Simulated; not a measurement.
This concerns the surface energy of the 28-atom C slab, the mean of its two faces. Reaction: 28 C (graphite) → cell A.

Cell A: a slab of composition C28 built on C (graphite, P6₃/mmc) (0001), with 15 atoms on that crystal's sites, 28 atoms, hexagonal cell of 6.52 Å (36.8 Å²), symmetry P622, 3.5 Å thick under 15 Å of vacuum, in-plane vectors held at the crystal's; planes from bottom to top: C14 × 2, two graphene layers twisted against each other rather than stacked as in graphite, so the energy holds the cost of the twist too; spin state with PBE: run without spin, k-point mesh 5×5×1.
```xyz
28
Lattice="6.5217 0.0000 0.0000 -3.2608 5.6479 0.0000 0.0000 0.0000 18.9013" Properties=species:S:1:pos:R:3 pbc="T T T"
C      0.4657     1.3448     7.7138
C      1.3975     0.2691     7.7138
C      0.0000     3.7653     7.7153
C      0.9315     2.6894     7.7153
C      2.7948     0.5380     7.7153
C      0.4660     5.1100     7.7153
C      2.3293     2.9586     7.7153
C      3.2608     1.8826     7.7153
C      1.8633     5.3789     7.7138
C      2.7951     4.3031     7.7138
C      4.6584     2.1514     7.7153
C      5.5899     1.0758     7.7138
C     -2.3290     4.5722     7.7138
C     -1.3975     3.4965     7.7153
C     -0.4660     5.1100    11.1861
C      0.0000     3.7653    11.1860
C      0.9318     1.0758    11.1875
C     -1.8633     5.3789    11.1875
C      1.3975     3.4965    11.1861
C      1.8633     2.1514    11.1861
C      5.1241     0.2691    11.1875
C      2.3290     4.5722    11.1875
C      3.2608     1.8826    11.1860
C      3.7269     0.5380    11.1861
C      3.7266     4.3031    11.1875
C      4.1923     2.9586    11.1861
C     -0.9315     2.6894    11.1861
C     -0.4657     1.3448    11.1875
```

Reference: C (graphite, P6₃/mmc), 28 atoms in the cell, a perfect crystal on lattice vectors that match the other cells', k-point mesh 5×5×4 on the run's own vectors.

Computed with an electronic-structure code (plane waves, PAW), its PAW set soft_1, cutoff 420 eV, 500 eV for r2SCAN. The structures are at rest with PBE+D3(BJ), within the held lattices; other levels are single points on them. HSE06 runs on coarser k-point meshes, mended by the PBE difference between the two meshes. Some cells are metallic or hold partly filled levels, where a hybrid on a coarse mesh is less sure. Neutral cells; Fermi-Dirac smearing of at most 0.05 eV in the solids, energies taken to zero width. The lattices are those relaxed with PBE+D3(BJ) or held as stated, so at other levels the solids can be strained, which adds to the spread. Larger cells are relaxed from a start prepared with the learned potential CHGNet till forces fall under 0.03 eV/Å, which some starts already meet. A dispersion term (D3(BJ), or D4 for r2SCAN) was computed beside these levels and is taken off wherever the name lacks it. Nuclei at rest; no vibrational terms. Cells are local rest points, mostly with their start's symmetry. Values are for these cell sizes. Graphite is a semimetal with PBE and HSE06 alike: whether a run shows partly filled levels hangs on whether its k-point mesh hits the points where the bands touch, not on the functional. Cell A has symmetry P622 and got no random move, so less symmetric positions, which may lie lower, weren't tried.

Levels: PBE, PBE+D3(BJ), r2SCAN, r2SCAN+D4, HSE06, HSE06+D3(BJ).

Task: Is the change downhill or uphill at each level?

Result: too close to call: PBE (-0.05), r2SCAN (0.05), HSE06 (-0.03); uphill: PBE+D3(BJ) (0.19), r2SCAN+D4 (0.18), HSE06+D3(BJ) (0.22) (values in J/m²; within 0.05 J/m² of zero counts as too close to call). The levels span 0.27 J/m², from PBE (-0.05) to HSE06+D3(BJ) (0.22).

The program is an electronic-structure code.
